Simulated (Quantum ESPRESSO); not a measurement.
Several settings converged on InN (P3m1, 4 atoms in the cell)

```xyz
4
Lattice="1.7611 -3.0504 0.0000 1.7611 3.0504 0.0000 0.0000 0.0000 5.6715" Properties=species:S:1:pos:R:3 pbc="T T T"
In     1.7611    -1.0168     2.8857
In     1.7611     1.0168     0.0000
N      1.7611    -1.0168     4.9852
N      1.7611     1.0168     2.1495
```

Base method: PBE, GBRV 1.5 ultrasoft (PBE) pseudopotentials (plane waves; Quantum ESPRESSO 7.5).

Base settings: ecutwfc = 40 Ry; ecutrho = 200 Ry; occupations = smearing; smearing = fd; degauss = 0.0036749 Ry; potentials = {In: in_pbe_v1.4.uspp.F.UPF, N: n_pbe_v1.2.uspp.F.UPF}; K_POINTS = automatic 6 6 3 0 0 0; conv_thr = 1e-10 Ry; mixing_beta = 0.3.

The count of work is k-points × plane waves × bands × iterations; it is no time. 

**Shifted k-point meshes**

Only quantities that move along the ladder and can be compared are tabulated.

```tsv
K_POINTS	free energy less the last step's (meV/atom)	pressure (GPa)	largest difference of a force vector from the last step's (eV/Å)	count of work / last
automatic 2 2 1 1 1 1	14.70	6.25	0.233	0.0047
automatic 4 4 2 1 1 1	-3.20	5.83	0.009	0.024
automatic 5 5 3 1 1 1	-1.70	5.84	0.003	0.057
automatic 6 6 4 1 1 1	-0.44	5.85	0.001	0.099
automatic 8 8 4 1 1 1	-0.12	5.85	0.001	0.17
automatic 9 9 5 1 1 1	-0.06	5.85	0.000	0.27
automatic 14 14 8 1 1 1	0.00	5.85	0.000	1.0
```

Coarsest K_POINTS that holds the forces within 0.01 eV/Å of the last step, with all finer ones: automatic 4 4 2 1 1 1, at 0.024 of the last step's count of work; the step before is off by 0.23 eV/Å.

Coarsest K_POINTS that holds the free energy within 1 meV/atom of the last step, with all finer ones: automatic 6 6 4 1 1 1, at 0.099 of the last step's count of work; the step before is off by 1.7 meV/atom.

Coarsest K_POINTS that holds the pressure within 0.2 GPa of the last step, with all finer ones: automatic 4 4 2 1 1 1, at 0.024 of the last step's count of work; the step before is off by 0.40 GPa.

**The width of Fermi-Dirac smearing**

In this ladder: K_POINTS = automatic 10 10 5 0 0 0.

Narrow widths need finer meshes than wide ones, so the last steps can hold mesh noise.

Only quantities that move along the ladder and can be compared are tabulated; pressure and forces are left out, as mesh noise rules them at narrow widths.

| degauss | free energy less the last step's (meV/atom) | energy extrapolated to zero width less the last step's (meV/atom) |
|---|---|---|
| 0.073499 Ry | -235.00 | 126.05 |
| 0.036749 Ry | -23.31 | 17.13 |
| 0.02205 Ry | -3.91 | 2.67 |
| 0.0147 Ry | -0.93 | 0.48 |
| 0.0073499 Ry | 0.00 | 0.00 |

Widest degauss that holds the free energy within 2 meV/atom of the last step, with all finer ones: 0.0147 Ry; the step before is off by 3.9 meV/atom.

Widest degauss that holds the energy extrapolated to zero width within 2 meV/atom of the last step, with all finer ones: 0.0147 Ry; the step before is off by 2.7 meV/atom.

**The SCF threshold**

The mesh stays at the base's, so the ladder's end is converged at best in this setting alone.

Only quantities that move along the ladder and can be compared are tabulated.

| conv_thr | pressure (GPa) | largest difference of a force vector from the last step's (eV/Å) | count of work / last |
|---|---|---|---|
| 0.0073 Ry | 7.20 | 0.086 | 0.31 |
| 7.3e-05 Ry | 6.77 | 0.016 | 0.38 |
| 7.3e-07 Ry | 5.55 | 0.002 | 0.50 |
| 7.3e-09 Ry | 5.97 | 0.000 | 0.62 |
| 1e-10 Ry | 5.92 | 0.000 | 0.75 |
| 7.3e-12 Ry | 5.93 | 0.000 | 0.81 |
| 7.3e-14 Ry | 5.93 | 0.000 | 1.0 |

Coarsest conv_thr that holds the pressure within 0.1 GPa of the last step, with all finer ones: 7.3e-09 Ry; the step before is off by 0.37 GPa.

Coarsest conv_thr that holds the forces within 0.02 eV/Å of the last step, with all finer ones: 7.3e-05 Ry, at 0.38 of the last step's count of work; the step before is off by 0.086 eV/Å.

On the base run: the starting cell has typed, rounded lattice constants, without a prior relaxation at this level. Its lattice was rescaled by up to half a per cent. One atom was moved a little off its site on purpose. In the base run, with a pressure of about 6 GPa the cell is away from its equilibrium volume at this level. The run gives no clean gap (levels at the Fermi energy touch, overlap or are partly filled at this smearing), which alone does not show that the compound is a metal. Without a gap this mesh is coarse (it stands for a supercell whose shortest vector is 17 Å).

Left out of this page: 2 runs of the series outside the window shown, repeating another row's setting, or not comparable.
